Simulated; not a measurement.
## A computed series for Hf: alloy series

Start from Hf in the hcp (Mg type) structure (space group P6_3/mmc, No. 194; a = 3.198 Å, c = 5.047 Å).

The other end (x = 1) is W in the hcp (Mg type) structure (space group P6_3/mmc, No. 194; a model cell, its experimental status unchecked): 16.30 Å³/atom, gap zero; this end may not be an ambient phase.

W replaces a fraction x of Hf; each row is one arrangement (x, atoms in the cell, starting space group or random), fully relaxed.

Method: r2SCAN, no spin-orbit coupling.

Notes on the quantities. deviation of the volume from the linear: Vegard-type) interpolation.

```tsv
change	density	deviation of the volume from the linear
base	13.26 g/cm³	–
x(W) = 0.25, 8 atoms, Pmmn	14.80 g/cm³	(withheld)
x(W) = 0.333, 6 atoms, P-62m	15.16 g/cm³	-2.9 %
x(W) = 0.375, 8 atoms, Pmm2	15.59 g/cm³	-4.3 %
x(W) = 0.875, 8 atoms, P-6m2	18.08 g/cm³	-1.4 %
```

Question: What belongs in the blanks?

Answer: 
- x(W) = 0.25, 8 atoms, Pmmn, deviation of the volume from the linear: -3.2 %

These are small ordered cells, not random alloys; other orderings at the same x differ. Whether these cells are dynamically stable was not tested. The final runs are not spin-polarised. Under x(W) = 0.25, 8 atoms, Pmmn and x(W) = 0.375, 8 atoms, Pmm2 the cell changed shape so far that it is another structure. This is not the structure that W has at room temperature and ambient pressure.
